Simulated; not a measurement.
Start from KNbO$_{3}$ (space group P4mm, No. 99).

```
CELL_PARAMETERS angstrom
      3.99203     0.00000     0.00000
      0.00000     3.99203     0.00000
      0.00000     0.00000     4.22854
ATOMIC_POSITIONS crystal
  Nb 0.50000 0.50000 0.45902
  K  0.00000 0.00000 0.94140
  O  0.50000 0.50000 0.89232
  O  0.50000 0.00000 0.40663
  O  0.00000 0.50000 0.40663
```

Cartesian axes are those of the cell as printed.

Level of theory: PBE (plane waves to 420 eV, PAW, without spin-orbit coupling), earlier PAW set.

Strains are applied to the cell and any free atomic positions relax.

One change was made to it. Results:

```tsv
quantity	base	after
energy relative to the base (free energy F)	0 meV/atom	+97 meV/atom
smallest direct gap	2.48 eV	2.10 eV
```

Question: What was done to the base?
(A) isotropic strain +5.01 %
(B) uniaxial strain ε_yy = +0.73 %
(C) isotropic strain +0.38 %
(D) strain tensor (xx, yy, zz, yz, xz, xy) = (−0.07, +0.46, +1.90, +0.16, −1.28, +0.98) %

Answer: A, isotropic strain +5.01 %. For comparison, the energy relative to the base in the other runs: uniaxial strain ε_yy = +0.73 % gives +0.7 meV/atom; isotropic strain +0.38 % gives +0.7 meV/atom; strain tensor (xx, yy, zz, yz, xz, xy) = (−0.07, +0.46, +1.90, +0.16, −1.28, +0.98) % gives +3.4 meV/atom.

Whether these cells are dynamically stable was not tested. This is not the structure that KNbO3 has at room temperature and ambient pressure.

The program is a code for electronic structure.
